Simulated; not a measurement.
Abridged output:

```
Relaxation: its limit of steps is 50 (relax.max_steps)
Pseudopotential: Ti, paw, valence charge 12
Pseudopotential: O, paw, valence charge 6
Crystal: 6 atoms, lattice volume = 61.442 Å³
Basis set: ecut = 420 eV, 1201 PW (Γ), exchange–correlation on 64×64×40 points (8 copies of the dense FFT grid, shifted against one another)
Bands: 30, of which v1, the nominal top of the filled ones, is band 24 counted from 1 (23 counted from 0)
Symmetry: 2 space group operations
k-points: 270 of 539
Functional: x = pbesol(κ = 0.804, μ = 0.12345679012345678), c = pbesol(β = 0.046)
SCF iter   1: F=—  HF=-7199.586740 eV  |F-HF|=—  |Δ(HF+E_count)|=         —  Δρ=1.95e-2  dr2=1.97e-1  ethr=1.77e-3  ⟨swp⟩=5.1  Hψ=32443  notcnv=0
SCF iter   2: F=—  HF=-7199.552750 eV  |F-HF|=—  |Δ(HF+E_count)|=   3.40e-2  Δρ=8.89e-3  dr2=4.36e-2  ethr=4.11e-4  ⟨swp⟩=2.1  Hψ=14597  notcnv=0  defer=291
SCF 1 converged in 10 iterations: F = -7199.544335 eV  dr2 = 4.75e-10
relax step   1: F+E_penalty+E_count = -7199.54433542 eV  Δ(F+E_penalty+E_count) = +0.000e0 eV  max|allowed force component| = 1.283e-1 eV/Å  Δτ_max = 0.0000 Å  (10 SCF iters, accepted)
Crystal: 6 atoms, lattice volume = 61.442 Å³
SCF iter   1: F=—  HF=-7199.549602 eV  |F-HF|=—  |Δ(HF+E_count)|=         —  Δρ=1.25e-3  dr2=5.75e-4  ethr=1.08e-6  ⟨swp⟩=2.0  Hψ=25451  notcnv=0  defer=311
SCF iter   2: F=—  HF=-7199.549564 eV  |F-HF|=—  |Δ(HF+E_count)|=   3.76e-5  Δρ=7.57e-4  dr2=2.19e-4  ethr=1.08e-6  ⟨swp⟩=1.0  Hψ=7789  notcnv=0  defer=311
SCF 2 converged in 9 iterations: F = -7199.549397 eV  dr2 = 1.13e-10
relax step   2: F+E_penalty+E_count = -7199.54939746 eV  Δ(F+E_penalty+E_count) = -5.062e-3 eV  max|allowed force component| = 8.404e-2 eV/Å  Δτ_max = 0.0169 Å  (9 SCF iters, accepted)
Crystal: 6 atoms, lattice volume = 61.442 Å³
SCF iter   1: F=—  HF=-7199.555970 eV  |F-HF|=—  |Δ(HF+E_count)|=         —  Δρ=3.54e-3  dr2=4.32e-3  ethr=1.00e-4  ⟨swp⟩=3.9  Hψ=20779  notcnv=0  defer=311
SCF iter   2: F=—  HF=-7199.555754 eV  |F-HF|=—  |Δ(HF+E_count)|=   2.15e-4  Δρ=2.14e-3  dr2=1.75e-3  ethr=8.99e-6  ⟨swp⟩=1.0  Hψ=10261  notcnv=0  defer=311
SCF 3 converged in 10 iterations: F = -7199.555483 eV  dr2 = 5.45e-11
relax step   3: F+E_penalty+E_count = -7199.55548336 eV  Δ(F+E_penalty+E_count) = -6.086e-3 eV  max|allowed force component| = 3.115e-3 eV/Å  Δτ_max = 0.0470 Å  (10 SCF iters, accepted)
SCF converged after 10 iterations
Free energy (F): -7199.555483 eV
Internal energy: -7199.555483 eV  (E = F + TS)
E sigma→0 (E₀):  -7199.555483 eV
Fermi energy:    10.132297 eV
--- Forces (eV/Å), atoms counted from 1 ---
  atom   1  Ti     0.00000000     0.00000000     0.00000000
  atom   2  Ti     0.00000000     0.00000000     0.00000000
  atom   3  O      0.00274880    -0.00261899     0.00068170
  atom   4  O      0.00311539    -0.00001425     0.00068013
  atom   5  O     -0.00311539     0.00001425    -0.00068013
  atom   6  O     -0.00274880     0.00261899    -0.00068170
--- Stress (GPa, compression-positive) ---
       -0.059989       5.792072      -0.610021
        5.792072       3.207717       2.297594
       -0.610021       2.297594       2.231601
  P = ⅓ Tr σ = 1.7931 GPa (17.931 kbar)
--- Relaxed structure (3 steps of the walk, 3 accepted, 0 SCFs on fresh bases) ---
  atoms:
    - { symbol: Ti, position: [0.0, 0.0, 0.0] }
    - { symbol: Ti, position: [0.5, 0.5, 0.5] }
    - { symbol: O, position: [0.3134000591101626, 0.294937966112554, -0.0028483292701573892] }
    - { symbol: O, position: [0.8129236491861629, 0.2053103580915951, 0.5039987100695994] }
    - { symbol: O, position: [0.18707635081383697, 0.7946896419084049, 0.4960012899304005] }
    - { symbol: O, position: [0.6865999408898373, 0.705062033887446, 0.0028483292701573923] }
```

### Question
What was computed, and what are the main results?

### Answer
TiO2, 6 atoms in the cell, with PBEsol (PAW; 420 eV plane waves; no SOC). The last SCF converged to F = -7199.555483 eV, or -1199.9259 eV per atom, at a pressure of 1.79 GPa. The total energy compares only with runs of the same code, potentials and settings.

The cells carry an imposed strain or load. No phonon test of stability was made. The final runs are not spin-polarised. The cell was made from TiO2 in the rutile structure (space group P4_2/mnm, No. 136) by this change: strain tensor (xx, yy, zz, yz, xz, xy) = (+1.78, −2.21, −0.33, −0.96, +0.26, −1.24) %.

Keys are those of the program.
